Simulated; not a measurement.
Cell and atoms of liquid or glassy (it is in mid-quench) carbon (C72): The frame is taken from the quench, at a set temperature of 3262 K (mean kinetic temperature of the ramp that ends there 3206 K), run with the CHGNet potential and a short-range wall. The volume is set by the preparation, not predicted. It is a model cell: composition and starting density were chosen by hand, and all elements were melted together. Levels lie close to the Fermi energy in this frame, and no moments were tried. The stretch lasted under a few ps.

```xyz
72
Lattice="8.5329 0.0000 0.0000 0.0000 8.5329 0.0000 0.0000 0.0000 8.5329" Properties=species:S:1:pos:R:3 pbc="T T T"
C      6.0241     6.8868     3.0155
C      3.2445     4.3820     0.3428
C      7.8576     8.1877     3.1585
C      6.6089     6.6001     4.3116
C      6.3891     3.6532     0.1412
C      4.8254     4.2620     6.3790
C      2.3449     2.7489     2.2914
C      6.6726     0.4698     8.0242
C      3.0093     3.9500     1.8083
C      3.9378     0.8029     0.4598
C      3.9880     0.0928     5.6167
C      5.7395     2.2546     3.5329
C      7.3090     3.3069     1.2779
C      1.5143     4.8299     2.1062
C      8.3229     6.7367     7.5649
C      4.1629     1.3279     4.9445
C      8.3711     5.3079     1.0920
C      3.5985     3.9089     4.2929
C      7.8073     4.6009     2.0830
C      3.7016     6.9540     1.7704
C      1.5159     0.7264     3.5956
C      2.5789     1.7029     3.2647
C      4.9078     7.2505     7.2286
C      4.8315     7.9307     0.7822
C      2.3395     5.0702     5.8816
C      7.2711     2.1418     1.8444
C      6.0247     4.8546     6.6089
C      0.6610     7.5074     6.7202
C      5.1555     2.0085     2.4012
C      3.7149     4.2952     5.7024
C      4.7034     0.0813     6.8335
C      2.8642     6.4708     6.2246
C      8.0485     7.1455     4.2636
C      6.3749     8.4373     1.0154
C      4.5673     4.8670     3.4332
C      1.7211     8.2489     0.2538
C      6.5053     1.2593     5.7174
C      6.6588     5.0167     7.7961
C      1.0781     2.8691     7.2006
C      0.0611     1.9504     6.7383
C      4.6102     6.1163     2.6723
C      7.5193     2.2653     5.9011
C      1.5772     8.2149     4.6096
C      0.2052     1.4760     1.8117
C      1.4546     2.2138     8.4563
C      0.4853     0.3951     2.6684
C      7.0301     7.6380     2.1590
C      5.0437     3.1445     0.3322
C      4.8621     1.8236     1.0225
C      6.0074     0.6309     6.8463
C      1.3158     2.1945     1.4080
C      1.2540     4.6186     5.4442
C      0.8321     4.0828     6.6125
C      6.6834     3.3398     3.9052
C      7.9964     1.1374     7.7142
C      5.4705     1.6219     4.8151
C      4.1257     3.8343     7.9581
C      6.1826     5.4553     5.0532
C      0.8947     5.8536     1.3568
C      0.5116     7.8592     5.3309
C      5.7155     4.5508     4.0744
C      2.9852     5.6974     0.0588
C      3.2910     2.2780     4.4082
C      7.8547     3.1488     4.7463
C      0.3872     4.3918     2.8244
C      7.7060     5.8697     8.0952
C      3.6365     6.6263     7.4730
C      0.6466     0.2343     7.7840
C      2.7940     7.7797     5.5489
C      2.5497     0.9605     0.2696
C      2.0027     6.7248     0.7846
C      0.6571     3.8834     4.3435
```

All values below come from PBE, scalar-relativistic without spin-orbit coupling (plane waves to 420 eV, PAW). Sampling: one k-point at (1/4, 1/4, 1/4); Fermi-Dirac width 0.1 eV; no spin polarisation. One k-point is coarse where levels lie close to the Fermi energy, as here: forces can move by some tenths of an eV/Å on a denser mesh.

Question: What static pressure (without the ions' kinetic part) does the frame have on this sampling and cutoff?

Answer: -0.08 GPa

Question: Which atoms bear the largest forces, and how large is the r.m.s. force component?

Answer: C59 (14.76 eV/Å along [0.92, 0.39, 0.03]), C15 (14.32 eV/Å along [0.52, 0.62, -0.59]), C17 (13.01 eV/Å along [-0.73, 0.23, -0.64]), C25 (12.73 eV/Å along [0.83, 0.40, 0.38]), C52 (12.63 eV/Å along [-0.76, -0.42, -0.51]), C66 (12.02 eV/Å along [-0.30, -0.70, 0.65]), C65 (9.55 eV/Å along [0.53, -0.32, 0.78]), C6 (8.39 eV/Å along [-0.25, -0.17, 0.95]). The r.m.s. component is 3.44 eV/Å.
